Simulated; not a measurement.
Functionals compared on NH2 on the 1x1 (0001) surface of hcp Co, ferromagnetic, one in a 2x2 cell, started at the site 'top Co', in the program (plane waves, PAW). The structure was relaxed with PBE; the other rows are single points on it, each with its references at the same level. Cutoff 420 eV.

Model: 19-atom slab, 6.0 Å thick at the start under the adsorbate (thin: gaps and levels are the slab's own), 7x7x1 mesh, Fermi-Dirac 0.1 eV, dipole correction, 8 atoms held, the rest relaxed; start symmetry kept, larger cells not searched; spin-polarised, no spin-orbit, no U, no dispersion correction. At the end it is bonded to 3 Co. In PBE it is, or lies within 0.03 eV of, the lowest of the starts that converged. These notes are the PBE run's. Adsorption energies are against NH3(g) − ½ H2(g). A negative adsorption energy means that the adsorbate is more stable on the surface than in its reference.

```json
[
 {"functional": "PBE", "adsorption energy (eV)": "0.05", "work function of the top face (eV)": "3.20", "change of the work function (eV)": "-1.78", "magnetic moment of the cell (μB)": "26.87", "rough cost of the single point": "–"},
 {"functional": "RPBE", "adsorption energy (eV)": "0.34", "work function of the top face (eV)": "3.09", "change of the work function (eV)": "-1.72", "magnetic moment of the cell (μB)": "27.09", "rough cost of the single point": "around 8 core-minutes (rough)"}
]
```

The program is an electronic-structure code.
